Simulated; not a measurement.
System: Ta vacancy in Ta3N5 (Cmcm) (charge state -5). These are PBE, PAW (plane waves to 420 eV) values and carry that method's errors.

Settings: 96 host sites, the relaxed PBE lattice, the Γ point alone, smearing 0.01 eV, spin-restricted, no image-charge correction. Static, classical nuclei. Spin-orbit coupling is left out. The charge state is imposed; whether it is stable for some Fermi level was not computed. Forms of the defect that were not tried may lie lower.

Barriers: single points on a 2×2×2 k-point mesh shifted by half a step at the bands' geometries (they differ from the bands' own by up to 0.24 eV, and are uncertain by about as much).

The step: a nearby Ta atom hops onto the vacant site; the atom moves 3.07 Å along (0.47, 0.16, 0.17) of the unit cell; from a vacant Ta site with 6 nearest neighbours to a vacant Ta site with 4 nearest neighbours; the moving atom starts with neighbours N at 1.94, N at 1.99, N at 2.05, N at 2.13, N at 2.17, N at 2.30 Å and ends with N at 1.96, N at 2.03, N at 2.04, N at 2.13, N at 2.14, N at 2.20 Å.

What migration barrier of this step does PBE, PAW give?

3.98 eV forward and 3.59 eV backward. At the saddle the moving atom has neighbours N at 1.84, 2 N at 1.96, N at 2.14 Å. The saddle point's order was not checked.
